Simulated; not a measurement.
Start from a 12-atom supercell of TiB₂ (space group P6/mmm, No. 191; a = 3.017 Å, c = 3.185 Å) at its relaxed geometry.

All numbers come from PBEsol (plane waves to 420 eV, PAW, no spin-orbit coupling).

Base values:

The pressure is 0.0 GPa. The mean distance from the defect site to its nearest host atoms is 2.36 Å.

Modification: a neutral Ti vacancy, atoms relaxed at fixed cell, starting from a slightly rattled geometry.

What does the calculation give for the pressure, mean distance from the defect site to its nearest host atoms and largest displacement of a host atom from its site in the perfect cell after the change?

The pressure goes from zero to -3.4 GPa; the mean distance from the defect site to its nearest host atoms is nearly the same (2.36 Å against 2.35 Å); the largest displacement of a host atom from its site in the perfect cell comes out as 0.01 Å.

The cell is small, so the values are those of an ordered compound at a high defect concentration; dilute-limit values will differ. A case with no gap was solved on a k-mesh chosen for an insulator, which is coarse for it. The final runs are not spin-polarised. The defect cell is not spin-polarised.

The program is an electronic-structure code.
